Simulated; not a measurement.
System: K2PtCl6 (model structure, started from the K2PtCl6 type, Fm-3m, No. 225, 9 atoms in the cell). Method: PBEsol (plane waves, PAW).

Settings: plane-wave cutoff 520 eV, 6×6×6 k mesh, Fermi–Dirac smearing 0.01 eV, scalar-relativistic PAW data made under PBE.

Cell (relaxed at this level):

Space group Fm-3m (No. 225); a = b = c = 9.7234 Å, α = β = γ = 90.00°

```json
[
 {"atom": "K", "site": "8c", "symmetry": "-43m", "x": "0.2500", "y": "0.2500", "z": "0.2500"},
 {"atom": "Pt", "site": "4a", "symmetry": "m-3m", "x": "0.0000", "y": "0.0000", "z": "0.0000"},
 {"atom": "Cl", "site": "24e", "symmetry": "4m.m", "x": "0.0000", "y": "0.0000", "z": "0.2383"}
]
```
(The calculation used a cell of 9 atoms; values per cell refer to that cell.)

Predict the band gap, direct gap at Γ and bulk modulus B0.


- band gap: 1.69 eV (on the SCF k mesh)
- direct gap at Γ: 2.99 eV
- bulk modulus B0: 15.6 GPa

Note: the bulk modulus is −V dP/dV from two relaxed cells at ±2 % in volume; the relaxation could raise the start's symmetry but not lower it, so the cell can be a saddle point.

Spin–orbit coupling is not included.

Static lattice: no zero-point or thermal effects.

The result took about 50 core-seconds (a rough figure).

A model structure was made by putting elements into a prototype or built by hand; it is no filed structure, need not be a known phase, and can be a saddle point held by its symmetry.
